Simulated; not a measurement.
# (GaAs)2/(ZnSe)6 zinc blende (110) superlattice on GaAs (the substrate's cell is 0.1 % off cubic on its mesh, so the two in-plane strains differ)

A (110) superlattice of 2 layers of GaAs and 6 of ZnSe (both in the zinc blende type), in-plane lattice that of GaAs; the cell holds Ga2As2Zn6Se6; the substrate's cell, relaxed on its own mesh, departs from cubic by 0.1 %.

Calculation: PBE (plane waves to 420 eV, PAW). No spin–orbit coupling; PBE gaps are too small against experiment. Its k-point mesh 8×6×2, Fermi–Dirac width 0.01 eV.

period: 16.23 Å
in-plane lattice vector: 4.064 Å
PBE gap of the superlattice over the mesh and listed points off it: 0.64 eV

```xyz
16
Lattice="4.0642 0.0000 0.0000 0.0000 5.7418 0.0000 0.0000 0.0000 16.2301" Properties=species:S:1:pos:R:3 pbc="T T T"
Ga     0.0000    -0.0460     0.0706
As     2.0321     1.3609    -0.0224
Ga     2.0321     2.8249     1.9627
As     0.0000     4.2318     2.0556
Zn     0.0000    -0.0331     4.0142
Se     2.0321     1.4428     4.0755
Zn     2.0321     2.9157     6.0950
Se     0.0000     4.3423     6.1016
Zn     0.0000     0.0344     8.1260
Se     2.0321     1.4665     8.1128
Zn     2.0321     2.9053    10.1375
Se     0.0000     4.3374    10.1506
Zn     0.0000     0.0448    12.1684
Se     2.0321     1.4714    12.1618
Zn     2.0321     2.8378    14.2492
Se     0.0000     4.3137    14.1879
```
